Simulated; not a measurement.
A geometry from early in the relaxation of Ru on the 1x1 (110) surface of bcc Mo, one in a 2x2 cell, started at the site 'hollow Mo-Mo-Mo'.

```yaml
crystal:
  lattice:
    - [5.47470, 0.00000, 0.00000]
    - [-1.82490, 5.16159, 0.00000]
    - [0.00000, 0.00000, 26.00000]
  atoms:
    - { symbol: Mo, position: [0.25000, 0.25000, 0.37429] }
    - { symbol: Mo, position: [0.25000, 0.75000, 0.37429] }
    - { symbol: Mo, position: [0.75000, 0.25000, 0.37429] }
    - { symbol: Mo, position: [0.75000, 0.75000, 0.37429] }
    - { symbol: Mo, position: [0.00000, 0.00000, 0.45665] }
    - { symbol: Mo, position: [0.00000, 0.50000, 0.45665] }
    - { symbol: Mo, position: [0.50000, 0.00000, 0.45665] }
    - { symbol: Mo, position: [0.50000, 0.50000, 0.45665] }
    - { symbol: Mo, position: [0.25000, 0.25000, 0.54335] }
    - { symbol: Mo, position: [0.25000, 0.75000, 0.54335] }
    - { symbol: Mo, position: [0.75000, 0.25000, 0.54335] }
    - { symbol: Mo, position: [0.75000, 0.75000, 0.54335] }
    - { symbol: Mo, position: [0.00000, 0.00000, 0.62571] }
    - { symbol: Mo, position: [0.00000, 0.50000, 0.62571] }
    - { symbol: Mo, position: [0.50000, 0.00000, 0.62571] }
    - { symbol: Mo, position: [0.50000, 0.50000, 0.62571] }
    - { symbol: Ru, position: [0.18750, 0.31250, 0.72494] }
```

Model: 17-atom slab, 6.5 Å thick at the start under the adsorbate (thin: gaps and levels are the slab's own), 6x6x1 mesh, Fermi-Dirac 0.1 eV, dipole correction, one frame; start symmetry kept, larger cells not searched; spin-polarised, no spin-orbit, no U, no dispersion correction.

Question: Which of the free atoms feel forces over three tenths of the largest in PBE, and what are they? Held atoms (counted from 1): 1, 2, 3, 4, 5, 6, 7, 8.

Answer: 

```json
[
 {"atom": "Ru17", "Fx (eV/Å)": "0.05", "Fy": "-0.04", "Fz": "-3.45"},
 {"atom": "Mo14", "Fx (eV/Å)": "0.20", "Fy": "-0.14", "Fz": "1.37"},
 {"atom": "Mo13", "Fx (eV/Å)": "0.10", "Fy": "0.29", "Fz": "1.23"},
 {"atom": "Mo16", "Fx (eV/Å)": "-0.24", "Fy": "-0.19", "Fz": "1.23"}
]
```
